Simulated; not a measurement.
Consider this model of amorphous Si34O74 on wurtzite GaN (0001). Atoms 1 to 96 are the crystal's; the lateral cell is the crystal's, and c was relaxed.

```xyz
204
Lattice="9.6554 0.0000 0.0000 0.0000 11.1491 0.0000 0.0000 0.0000 24.9153" Properties=species:S:1:pos:R:3 pbc="T T T"
Ga     9.6385     1.8177     0.9245
Ga     1.5784     4.6426     1.1001
Ga     9.5237     7.2773     0.8194
Ga     1.6149    10.1625     0.8071
Ga     3.2049     1.7897     0.9888
Ga     4.7486     4.6397     0.5895
Ga     3.0866     7.5062     0.8269
Ga     4.7456    10.2243     0.7781
Ga     6.3320     1.9784     0.7688
Ga     8.0596     4.5748     1.1640
Ga     6.3851     7.3722     0.8665
Ga     7.9639    10.1514     0.6871
Ga     1.5433     0.8756     3.5498
Ga     9.6227     3.6563     3.6292
Ga     1.5357     6.5132     3.5158
Ga     9.5878     9.2876     3.4555
Ga     4.7959     0.9120     3.4488
Ga     3.2035     3.6984     3.5189
Ga     4.7541     6.4692     3.4371
Ga     3.1654     9.2898     3.4384
Ga     7.9707     0.9169     3.4394
Ga     6.3479     3.7192     3.5330
Ga     7.9810     6.5087     3.5710
Ga     6.3921     9.2837     3.4423
Ga     9.5879     1.8173     6.1743
Ga     1.5783     4.6511     6.1325
Ga     9.5909     7.4671     6.1171
Ga     1.5627    10.2004     6.1728
Ga     3.1422     1.8662     6.1198
Ga     4.7763     4.6600     6.0966
Ga     3.1773     7.4579     6.0883
Ga     4.7698    10.2201     6.0600
Ga     6.3769     1.8638     6.0781
Ga     8.0048     4.6454     6.1773
Ga     6.3659     7.4525     6.0992
Ga     7.9685    10.2542     6.1072
Ga     1.5463     0.9030     8.8295
Ga     9.6481     3.6672     8.7625
Ga     1.5574     6.5357     8.5747
Ga     9.5576     9.3311     8.7433
Ga     4.7329     0.9508     8.5904
Ga     3.1807     3.7169     8.7868
Ga     4.7847     6.4969     8.6982
Ga     3.2281     9.2808     8.8349
Ga     7.9294     0.9995     8.8074
Ga     6.3699     3.7194     8.6474
Ga     7.9872     6.5379     8.7500
Ga     6.3590     9.3134     8.6634
N      1.5777     0.9115     0.1972
N      9.6449     3.6978     0.3974
N      1.5248     6.4435     0.5392
N      9.6438     9.1281     0.1434
N      4.7990     0.9512     0.4216
N      3.0607     3.6289     0.4315
N      4.7108     6.5384     0.5398
N      3.1847     9.3006     0.3151
N      7.9633     0.9457     0.2191
N      6.5386     3.9345     0.1017
N      7.8770     6.2726     0.1362
N      6.3661     9.1799     0.0445
N      9.6069     1.8295     2.8689
N      1.5432     4.6131     3.0241
N      9.5429     7.4107     2.8371
N      1.5252    10.2133     2.8133
N      3.1349     1.8203     2.9365
N      4.7836     4.6134     2.7930
N      3.1381     7.4206     2.8855
N      4.8040    10.2005     2.8203
N      6.3986     1.9082     2.8007
N      8.0233     4.6225     3.0332
N      6.4062     7.4165     2.8341
N      7.9972    10.2105     2.6812
N      1.5356     0.9038     5.5134
N      9.6085     3.6893     5.5761
N      1.5413     6.5210     5.5013
N      9.5829     9.3172     5.4559
N      4.7669     0.9384     5.4465
N      3.1736     3.7198     5.4842
N      4.7757     6.5141     5.4348
N      3.1516     9.3074     5.4413
N      7.9836     0.9344     5.4169
N      6.3996     3.7335     5.4945
N      7.9870     6.5022     5.5277
N      6.3970     9.2983     5.4199
N      9.5816     1.8159     8.1404
N      1.5748     4.6653     8.1180
N      9.5957     7.4674     8.0790
N      1.5762    10.1771     8.1820
N      3.0995     1.8789     8.0886
N      4.7880     4.6496     8.0293
N      3.1835     7.4473     8.0882
N      4.7720    10.2173     8.0376
N      6.3567     1.8869     8.0329
N      8.0275     4.6469     8.2039
N      6.3754     7.4677     8.0735
N      7.9378    10.3014     8.0923
Si     0.3448     6.4579    20.1920
Si     5.6950     1.9044    17.3147
Si     3.1620     0.3126    16.5924
Si     7.9744     8.3357    11.1812
Si     4.2258     9.7457    18.7740
Si     5.6522     5.5376    13.9864
Si     9.2078     8.9833    15.8506
Si     4.5706     0.9591    11.9544
Si     6.4479     8.8610    16.9755
Si     1.5933     1.4839    11.9771
Si     4.1070     3.7224    19.0150
Si     0.4806    10.9524    21.2377
Si     6.9939     2.5481    11.5898
Si     6.4568     2.4679    20.1067
Si     4.8259     9.1710    11.7851
Si     0.7358     0.3684    14.7751
Si     8.2477     7.0248    13.7509
Si     1.6710     1.3071    23.4023
Si     8.1413     4.1758    13.9782
Si     2.4121     8.3621    16.7548
Si     8.6860     2.4648    16.3653
Si     4.8633     4.7291    11.1278
Si     5.5463     6.7796    21.5389
Si     2.5432     1.0958    19.2802
Si     6.4046     9.0714    23.1931
Si     3.3397     6.7752    19.3989
Si     7.4156     6.7127    18.9419
Si     0.1583     3.7656    23.5588
Si     9.4060     8.3558    22.3173
Si     3.0359     3.7972    23.5718
Si     4.4263     7.8976    14.6782
Si     7.2109     5.1207    23.7625
Si     7.2621     0.6882    22.3492
Si     8.6840     4.0506    19.0212
O      1.5696     4.5003    23.1670
O      9.5724     1.1557    15.9567
O      0.8297     8.7076    16.8509
O      0.7145     1.0196    13.2952
O      4.5080     8.1945    13.0760
O      8.6177     0.3293    21.5275
O      1.5414     0.0052    22.4689
O      6.3692     8.9672    11.0155
O      4.8264    10.6127    12.5618
O      7.0741     2.1069    16.4615
O      8.5289     8.2266    12.7115
O      3.9767     8.4063    19.5782
O      8.4660     4.4195    22.9673
O      2.3340     0.2104    15.2246
O      6.3933     5.8247    22.5877
O      9.6239     6.8431    21.7662
O      6.6145     7.0383    20.3125
O      1.5344     6.7420    10.6513
O      4.7153     0.8013    16.5296
O      8.7593     7.5640    15.2002
O      4.3349     4.6562    23.3720
O      6.3347     1.7178    21.5354
O      2.2731     1.1220    17.6664
O      7.9871     3.0062    20.0506
O      0.3051     9.3357    21.1190
O      9.2168     3.1698    17.7470
O      6.2801     3.8101    10.6494
O      1.0527     3.4898    10.3914
O      3.7335    11.1062    19.5364
O      5.7074     9.8096    18.1043
O      4.1714     6.3308    20.8601
O      8.9176     5.5536    13.5450
O      6.1697     1.4556    18.8324
O      3.4972     5.1795    18.8150
O      2.9789     2.2180    23.0307
O      8.9683     9.3844    10.4724
O      7.9714     3.2638    12.6598
O      6.6612     4.4570    14.6671
O      5.3003     8.1328    22.4789
O      6.6436     6.7839    13.5880
O      0.0523    10.0411    14.7216
O      7.9832     6.8397    10.5547
O      1.8284     6.9575    19.9835
O      5.7974     1.9079    12.4894
O      4.5528     6.2723    14.9323
O      5.3702     3.6750    20.0686
O      0.5490     8.8420    23.7072
O      7.8938     9.5578    16.6489
O      4.9775     6.2078    10.5056
O      6.2812    10.5857    22.6351
O      0.7968     2.9642    11.6791
O      3.6516     3.8356    10.5749
O      2.9199     8.2966    15.2130
O      3.1466     1.5659    12.4907
O      3.0230     2.6037    19.6391
O      3.2146     9.8559    17.3117
O      1.4759     0.5952    10.6465
O      5.5204     8.7019    15.6321
O      1.1486     0.5885    19.9727
O      7.5395     5.1249    18.5415
O      7.6405     1.4465    23.7768
O      4.7123     3.1965    17.5524
O      6.6992     7.4060    17.6593
O      1.5275     5.6909    11.3460
O      8.9475     7.2386    19.1911
O      7.8637     8.5329    22.7379
O      2.9880     7.2361    17.6974
O      7.8003     1.6153    10.5667
O      4.7070     0.8381    10.3756
O      9.0053     3.4856    15.1471
O      0.3526     2.2264    23.0521
O      0.1866     4.8481    19.8586
O      4.9088     4.8123    12.7443
O      3.7379     9.0236    10.6067
```

Calculation: PBE, scalar-relativistic without spin-orbit coupling (plane waves to 420 eV, PAW).

The film was packed at random, melted and quenched by ab initio MD while the crystal's atoms were held, annealed with the faces free, and all was then relaxed with DFT. The hot cell started wider than the set density and was brought back towards it in steps. It is a model cell: composition and starting density were chosen by hand. No dispersion term was used.

Neighbours within Ga-Ga 2.68 Å, Ga-N 2.32 Å, Ga-Si 2.56 Å, Ga-O 2.26 Å, N-N 1.70 Å, N-Si 2.18 Å, N-O 1.64 Å, Si-Si 2.60 Å, Si-O 1.96 Å, O-O 1.58 Å count as bonded. Two cations that share two anions don't count as bonded, nor two that share one unless they lie closer than Ga-Ga 2.61 Å, Ga-Si 2.49 Å, Si-Si 2.38 Å.

Question: Which bonds join crystal and film, and how many per nm² of interface (two interfaces a cell)?

Answer: Ga-O: 12 (5.6 per nm²), N-Si: 6 (2.8 per nm²), N-O: 2 (0.9 per nm²).

Question: Give the coordination and bond lengths of the film's atoms.

Answer: 
```json
{
 "Mean coordination of Si by anions": "4.03 (33 with 4, 1 with 5)",
 "Mean coordination of O": "2.01 (1 with 1, 71 with 2, 2 with 3)",
 "Mean Si-O bond": "1.642 Å (spread 0.040 Å, 131 counted)",
 "Mean O-O bond": "1.337 Å (spread 0.077 Å, 2 counted)",
 "Bond angle at Si": "mean 109.3°, spread 7.6°",
 "Bond angle at O": "mean 133.6°, spread 14.0°"
}
```

Question: How many Si atoms have 0, 1, 2, 3 and 4 or more oxygen neighbours?

Answer: 2: 1, 3: 4, 4: 28, 5: 1.
